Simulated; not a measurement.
Worked example: self-consistent single point of ZnGeP₂ (I-42d, 8 atoms in the cell) in the unnamed code.

Level of theory: PBE (plane waves, PAW; the unnamed code).

```
ZnGeP2
1.0
   -2.66491     2.66491     5.25371
    2.66491    -2.66491     5.25371
    2.66491     2.66491    -5.25371
Zn Ge P
2 2 4
Direct
  0.75000   0.25000   0.50000
  0.00000   0.00000   0.00000
  0.25000   0.75000   0.50000
  0.50000   0.50000   0.00000
  0.12956   0.62500   0.00456
  0.37500   0.37956   0.50456
  0.62044   0.12500   0.99544
  0.87500   0.87044   0.49544
```

Reference input (self-consistent single point, DFT, PBE0, plane waves, default PAW files made with PBE): basis.ecutwfc = 420 eV; kpoints.mp_grid.grid = 3 3 3; hamiltonian.xc = pbe0; hamiltonian.pseudopotentials = {kind: paw} (the program's default PAW files); scf.occupations.method = fermi_dirac; scf.occupations.width = 0.05 eV. This run's input differs from it in these lines:

Unnamed-code input:
```diff
@@ -21,3 +21,3 @@
 hamiltonian:
-  xc: pbe0
+  xc: pbe
   pseudopotentials:
```

Output, abridged:

```
SCF iter   1: F=—  HF=-18252.166474 eV  |F-HF|=—  |Δ(HF+E_count)|=         —  Δρ=8.80e-4  dr2=9.12e-4  ethr=1.77e-3  ⟨swp⟩=8.7  Hψ=1240  notcnv=0
all-band conjugate gradients solve this SCF's bands
preconditioner: auto → Resta (q_TF=auto, 2.416 Å⁻¹)
SCF iter   2: F=—  HF=-18252.162142 eV  |F-HF|=—  |Δ(HF+E_count)|=   4.33e-3  Δρ=6.35e-4  dr2=3.81e-4  ethr=1.27e-6  ⟨swp⟩=3.0  Hψ=597  notcnv=0  defer=5
   [... lines left out ...]
SCF iter   4: F=—  HF=-18252.162104 eV  |F-HF|=—  |Δ(HF+E_count)|=   7.47e-5  Δρ=1.16e-4  dr2=1.33e-5  ethr=1.89e-7  ⟨swp⟩=2.0  Hψ=472  notcnv=0  defer=5
SCF iter   5: F=—  HF=-18252.162116 eV  |F-HF|=—  |Δ(HF+E_count)|=   1.21e-5  Δρ=6.93e-5  dr2=4.47e-6  ethr=1.85e-8  ⟨swp⟩=2.0  Hψ=472  notcnv=0  defer=5
SCF iter   6: F=—  HF=-18252.162115 eV  |F-HF|=—  |Δ(HF+E_count)|=   1.21e-6  Δρ=3.52e-5  dr2=1.10e-6  ethr=6.21e-9  ⟨swp⟩=2.0  Hψ=387  notcnv=0  defer=5
SCF iter   7: F=-18252.162115 eV  HF=-18252.162115 eV  |F-HF|=4.69e-8  |Δ(HF+E_count)|=   2.62e-7  Δρ=5.35e-6  dr2=3.87e-8  ethr=1.39e-10  ⟨swp⟩=8.3  Hψ=1328  notcnv=0
SCF 1 converged in 7 iterations: F = -18252.162115 eV  dr2 = 3.87e-8
Free energy (F): -18252.162115 eV
Internal energy: -18252.162115 eV  (E = F + TS)
E sigma→0 (E₀):  -18252.162115 eV
Entropy (-TS):   -0.000001 eV (-0.000 meV/atom)
Fermi energy:    8.901181 eV
--- Forces (eV/Å), atoms counted from 1 ---
  atom   1  Zn     0.00000000    -0.00000000     0.00000000
  atom   2  Zn    -0.00000000     0.00000000    -0.00000000
  atom   3  Ge     0.00000000    -0.00000000    -0.00000000
  atom   4  Ge     0.00000000     0.00000000     0.00000000
  atom   5  P     -0.00000000    -0.23843688     0.00000000
  atom   6  P     -0.23843688     0.00000000     0.00000000
  atom   7  P     -0.00000000     0.23843688     0.00000000
  atom   8  P      0.23843688     0.00000000     0.00000000
--- Stress (GPa, compression-positive) ---
        8.966273       0.000000       0.000000
        0.000000       8.966273      -0.000000
        0.000000      -0.000000       8.616582
  P = ⅓ Tr σ = 8.8497 GPa (88.497 kbar)
  The stress holds the Pulay correction. Without it, at fixed plane waves, as pw.x and ABINIT print it: P = 8.7922 GPa
```

The run converged in 7 iterations. Against the reference run the pressure goes from 7.20 to 8.85 GPa, the largest force goes from 0.044 to 0.238 eV/Å and the gap on the mesh goes from 2.592 to 1.267 eV.

The starting cell comes from a database of computed structures (which also holds hypothetical and non-ambient phases and stackings), without a prior relaxation at this level. Its lattice was rescaled by a random factor within 2.5 % of one. With a pressure of about 9 GPa the cell is away from its equilibrium volume at this level. The unnamed code's pressure includes its estimate of the finite-basis (Pulay) stress.
